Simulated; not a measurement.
```yaml
crystal:
  lattice:
    - [2.56004, 0.00000, 0.00000]
    - [-1.28002, 2.21706, 0.00000]
    - [0.00000, 0.00000, 12.59465]
  atoms:
    - { symbol: B, position: [0.00000, 0.00000, 0.99972] }
    - { symbol: N, position: [0.00000, 0.00000, 0.12538] }
    - { symbol: B, position: [0.66667, 0.33333, 0.16710] }
    - { symbol: N, position: [0.66667, 0.33333, 0.29171] }
    - { symbol: B, position: [0.33333, 0.66667, 0.33322] }
    - { symbol: N, position: [0.33333, 0.66667, 0.45787] }
    - { symbol: B, position: [0.00000, 0.00000, 0.49972] }
    - { symbol: N, position: [0.00000, 0.00000, 0.62538] }
    - { symbol: B, position: [0.33333, 0.66667, 0.66710] }
    - { symbol: N, position: [0.33333, 0.66667, 0.79171] }
    - { symbol: B, position: [0.66667, 0.33333, 0.83322] }
    - { symbol: N, position: [0.66667, 0.33333, 0.95787] }
```

The numbers are results of PBE (plane waves to 420 eV, PAW), not measurements. Scalar-relativistic, without spin–orbit coupling; PBE gaps are too small against experiment. Its k-point mesh 9×9×2, Fermi–Dirac width 0.01 eV.

**Question.** Which polytype is this, and how does it compare with the cubic form?

**Answer.** BN 6H (hcchcc), stacking ACBABC, hexagonality 33 %, space group P6_3mc (a stacking that need not occur in nature); +4.7 meV/atom against 3C, layer spacing over a = 0.8200 (ideal 0.8165), PBE gap 5.19 eV.
